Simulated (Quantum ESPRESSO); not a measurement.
Quantum ESPRESSO 7.5, DFT, PBE, plane waves, PseudoDojo 0.5 standard norm-conserving PBE (local tails restored to the Coulomb form): Al(111) slab of 8 layers, 1x1 (Al8), unrelaxed, 8 atoms. Basis and mesh were picked for this test and aren't claimed converged.

- cell = 2.86, 2.86, 40.37 Å; 90, 90, 60°
- task = scf
- k mesh = 14×14×1
- ecutwfc = 40 Ry
- ecutrho = 160 Ry
- occupations = smearing
- smearing = mv
- degauss = 0.02 Ry
- conv_thr = 8e-09 Ry
- tprnfor = true
- tstress = false
- k-point pools (-nk) = 8
- diagonalization = david (default)
- k-points computed = 24
- bands = 16
- electrons = 24
- G-vectors of the density = 65935
- FFT grid = 24×24×320
- symmetry operations = 12

Settings of this run: mixing_mode = TF, mixing_beta = 0.4, mixing_ndim = 8; 8 ranks.

| SCF iteration | band solver's avg # of iterations (first pass) | estimated scf accuracy (Ry) |
|---|---|---|
| 1 | 3.5 | 0.59583008 |
| 2 | 1.4 | 0.36188704 |
| 3 | 1.5 | 0.02204337 |
| 4 | 7.9 | 0.01397883 |
| 5 | 1.2 | 0.01635384 |
| 6 | 2.2 | 0.01240029 |
| 7 | 1.7 | 0.01537452 |
| 8 | 1.8 | 0.00580874 |
| 9 | 2.7 | 0.00562963 |
| 10 | 1.3 | 0.00438365 |
| 11 | 4.0 | 0.02024057 |
| 12 | 1.0 | 0.00941355 |
| 13 | 3.1 | 0.00428458 |
| 14 | 2.1 | 0.00642295 |
| … | … | … |
| 21 | 3.4 | 0.00511687 |
| 22 | 4.8 | 0.00433573 |
| 23 | 3.5 | 0.00559674 |
| 24 | 4.1 | 0.00029332 |
| 25 | 3.6 | 0.00034548 |
| 26 | 3.6 | 0.00008212 |
| 27 | 2.2 | 0.00006383 |
| 28 | 3.1 | 0.00004420 |
| … | … | … |
| 33 | 3.0 | 0.00000182 |
| 34 | 4.0 | 0.00000105 |
| 35 | 2.2 | 0.00000014 |
| 36 | 3.7 | 0.00000002 |
| 37 | 3.5 | 0.00000002 |
| 38 | 3.5 | 0.00000007 |
| 39 | 1.8 | 0.00000002 |
| 40 | 1.6 | 3.0E-09 |

It converged after 40 SCF iterations.

### Question
The cycle is slow. Which setting should be changed?

### Answer
This is not unique; one that fits is mixing_mode = plain (18 SCF iterations), all else kept. The other changes of this size gave: mixing_mode = local-TF (25); mixing_beta = 1 (29); mixing_beta = 0.7 (30); mixing_beta = 0.2 (56); mixing_beta = 0.1 (74). The first change moves the result by: energy under 0.001 meV/atom, forces (largest component) 0.077 meV/Å. Counts are of single runs.
